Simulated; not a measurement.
Defect migration in BeSe (F-43m): interstitial H, charge state +1. Level of theory: PBE, PAW (plane waves to 420 eV).

64-site cell at the relaxed PBE lattice, the Γ point alone, smearing 0.01 eV, spin-restricted, no finite-size correction. Static, classical nuclei. The charge state is imposed; whether it is stable for some Fermi level was not computed. Sites that were not tried may lie lower.

Barriers: single points on a 2×2×2 k-point mesh shifted by half a step at the bands' geometries.

Relaxed starting cell (atoms counted from 1):

```yaml
crystal:
  lattice:
    - [10.35546, 0.00000, 0.00000]
    - [0.00000, 10.35546, 0.00000]
    - [0.00000, 0.00000, 10.35546]
  atoms:
    - { symbol: Be, position: [0.00042, 0.00076, 0.00080] }
    - { symbol: Be, position: [0.99919, 0.00201, 0.49962] }
    - { symbol: Be, position: [0.99930, 0.49957, 0.00194] }
    - { symbol: Be, position: [0.00113, 0.50027, 0.50018] }
    - { symbol: Be, position: [0.50157, 0.00174, 0.00182] }
    - { symbol: Be, position: [0.50096, 0.00004, 0.50016] }
    - { symbol: Be, position: [0.50096, 0.50025, 0.00008] }
    - { symbol: Be, position: [0.53975, 0.46155, 0.46187] }
    - { symbol: Se, position: [0.12613, 0.12554, 0.37550] }
    - { symbol: Se, position: [0.12516, 0.12630, 0.87612] }
    - { symbol: Se, position: [0.12617, 0.62519, 0.37532] }
    - { symbol: Se, position: [0.12233, 0.62681, 0.87886] }
    - { symbol: Se, position: [0.62642, 0.12408, 0.37482] }
    - { symbol: Se, position: [0.62563, 0.12551, 0.87507] }
    - { symbol: Se, position: [0.62949, 0.62579, 0.37186] }
    - { symbol: Se, position: [0.62596, 0.62507, 0.87497] }
    - { symbol: Be, position: [0.00160, 0.24976, 0.24974] }
    - { symbol: Be, position: [0.00056, 0.25028, 0.75068] }
    - { symbol: Be, position: [0.00059, 0.75061, 0.25033] }
    - { symbol: Be, position: [0.99865, 0.75156, 0.75152] }
    - { symbol: Be, position: [0.50258, 0.24637, 0.24643] }
    - { symbol: Be, position: [0.49905, 0.24802, 0.75015] }
    - { symbol: Be, position: [0.49907, 0.75018, 0.24824] }
    - { symbol: Be, position: [0.50533, 0.75922, 0.75915] }
    - { symbol: Se, position: [0.12617, 0.37559, 0.12561] }
    - { symbol: Se, position: [0.12616, 0.37518, 0.62509] }
    - { symbol: Se, position: [0.12519, 0.87601, 0.12625] }
    - { symbol: Se, position: [0.12203, 0.87915, 0.62688] }
    - { symbol: Se, position: [0.62638, 0.37479, 0.12409] }
    - { symbol: Se, position: [0.62953, 0.37168, 0.62594] }
    - { symbol: Se, position: [0.62558, 0.87502, 0.12557] }
    - { symbol: Se, position: [0.62602, 0.87497, 0.62507] }
    - { symbol: Be, position: [0.25058, 0.00061, 0.25032] }
    - { symbol: Be, position: [0.24963, 0.00251, 0.75154] }
    - { symbol: Be, position: [0.25103, 0.50218, 0.24823] }
    - { symbol: Be, position: [0.24174, 0.49584, 0.75931] }
    - { symbol: Be, position: [0.75138, 0.99960, 0.24972] }
    - { symbol: Be, position: [0.75086, 0.00064, 0.75069] }
    - { symbol: Be, position: [0.75476, 0.49863, 0.24647] }
    - { symbol: Be, position: [0.75319, 0.50203, 0.75022] }
    - { symbol: Se, position: [0.37544, 0.12490, 0.12496] }
    - { symbol: Se, position: [0.37583, 0.12423, 0.62536] }
    - { symbol: Se, position: [0.37587, 0.62533, 0.12433] }
    - { symbol: Se, position: [0.35425, 0.64673, 0.64644] }
    - { symbol: Se, position: [0.87582, 0.12536, 0.12537] }
    - { symbol: Se, position: [0.87619, 0.12497, 0.62585] }
    - { symbol: Se, position: [0.87622, 0.62577, 0.12501] }
    - { symbol: Se, position: [0.87693, 0.62535, 0.62536] }
    - { symbol: Be, position: [0.25054, 0.25030, 0.00072] }
    - { symbol: Be, position: [0.25102, 0.24800, 0.50214] }
    - { symbol: Be, position: [0.24977, 0.75145, 0.00247] }
    - { symbol: Be, position: [0.24143, 0.75970, 0.49614] }
    - { symbol: Be, position: [0.75141, 0.24972, 0.99962] }
    - { symbol: Be, position: [0.75477, 0.24641, 0.49879] }
    - { symbol: Be, position: [0.75082, 0.75065, 0.00071] }
    - { symbol: Be, position: [0.75320, 0.75023, 0.50198] }
    - { symbol: Se, position: [0.37544, 0.37174, 0.37187] }
    - { symbol: Se, position: [0.37607, 0.37524, 0.87499] }
    - { symbol: Se, position: [0.37596, 0.87498, 0.37533] }
    - { symbol: Se, position: [0.37439, 0.87869, 0.87870] }
    - { symbol: Se, position: [0.87710, 0.37475, 0.37483] }
    - { symbol: Se, position: [0.87569, 0.37550, 0.87511] }
    - { symbol: Se, position: [0.87570, 0.87511, 0.37546] }
    - { symbol: Se, position: [0.87487, 0.87602, 0.87612] }
    - { symbol: H, position: [0.43486, 0.56496, 0.56149] }
```
Cell charge +1.

End state 1 differs by these moves (Å; atoms that move under 0.08 Å are left out):

```csv
atom,element,Δx,Δy,Δz
8,Be,0.00,0.80,0.80
35,Be,-0.10,0.02,-0.08
36,Be,0.10,0.03,-0.07
44,Se,0.22,-0.19,-0.18
50,Be,-0.10,-0.07,0.03
52,Be,0.10,-0.08,0.02
57,Se,-0.22,-0.18,-0.19
65,H,0.00,-1.30,-1.30
```

### Question
What is the computed forward and backward barriers to end state 1 (PBE, PAW)?

### Answer
forward 0.27 eV, backward 0.27 eV; at the saddle point atom 65 has neighbours Be at 1.58; 2 Se at 1.81 Å. The saddle point's order was not checked, and it lies on a symmetry element of the cell, where a band can be held.
